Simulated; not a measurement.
Adsorption energy and surface dipole of F on the 1x1 (100) surface of rock-salt TiC (cut with top plane C + Ti), one in a 2x2 cell, started at the site 'top Ti', worked from the runs' numbers; total energies count from the potentials' own zero.

Host crystal: rock-salt TiC, a metal or without a clear band gap (PBE).

Method: RPBE, at the PBE geometry (plane waves to 420 eV, PAW).

Set-up: 33 atoms, 6.6 Å thick at the start under the adsorbate (thin: gaps and levels are the slab's own); mesh 5x5x1; 0.1 eV smearing; dipole correction on; single point; on the structure that PBE left under its start's symmetry; no spin, no spin-orbit, no U, no dispersion correction. At the end it is bonded to Ti. In PBE it is, or lies within 0.03 eV of, the lowest of the starts that converged; the order may differ at this level.

```
quantity                                                            value
----------------------------------------------------------  -------------
slab with the adsorbate                                     -44929.450 eV
clean slab, same cell and mesh                              -44118.918 eV
reference, ½ F2(g)                                            -807.793 eV
area of the cell                                                 37.55 Å²
change of the step from the bottom to the top vacuum level       1.628 eV
```

Problem. What is the adsorption energy against this reference?

Solution. E(slab + adsorbate) − E(slab) − E(reference) = -2.74 eV, so in this state the adsorbate is more stable than in the reference, at a coverage of 2.66 a nm².

Problem. What dipole does adsorption add to the slab along the outward normal (Helmholtz relation, ε₀ = 0.005526 e/(V·Å))?

Solution. p = −ε₀·A·ΔV = -0.338 e·Å = -1.62 D; its negative end points to the vacuum, which raises the vacuum level.
